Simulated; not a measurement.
Functionals compared on H on the 1x1 (101) (indexed on the two-atom tetragonal cell) surface of TiAl (cut with top plane Al + Ti), one in a 2x1 cell, started at the site 'bridge Ti-Ti (span 2.8 Å)', in the program (plane waves, PAW). The structure was relaxed with PBE; the other rows are single points on it, each with its references at the same level. Cutoff 420 eV (500 eV for r2SCAN).

Model: 17-atom slab, 7.1 Å thick at the start under the adsorbate (thin: gaps and levels are the slab's own), 5x6x1 mesh, Fermi-Dirac 0.1 eV, dipole correction, 8 atoms held, the rest relaxed; held to the start's symmetry, so lower structures may exist; no spin, no spin-orbit, no U, no dispersion correction. At the end it is bonded to Al + 2 Ti. In PBE it is, or lies within 0.03 eV of, the lowest of the starts that converged. These notes are the PBE run's. Adsorption energies are against ½ H2(g). A negative adsorption energy means that the adsorbate is more stable on the surface than in its reference.

```
functional  adsorption energy (eV)  work function of the top face (eV)  change of the work function (eV)  rough cost of the single point
----------  ----------------------  ----------------------------------  --------------------------------  ------------------------------
PBE                          -0.91                                4.32                              0.02                               –
RPBE                           [?]                                 [?]                               [?]  around 50 core-seconds (rough)
r2SCAN                       -1.02                                4.35                             -0.02        roughly 110 core-seconds
```

Question: What belongs in the gaps?

Answer: 
- RPBE, adsorption energy (eV): -0.79
- RPBE, work function of the top face (eV): 4.20
- RPBE, change of the work function (eV): 0.01

The program is a code for electronic structure.
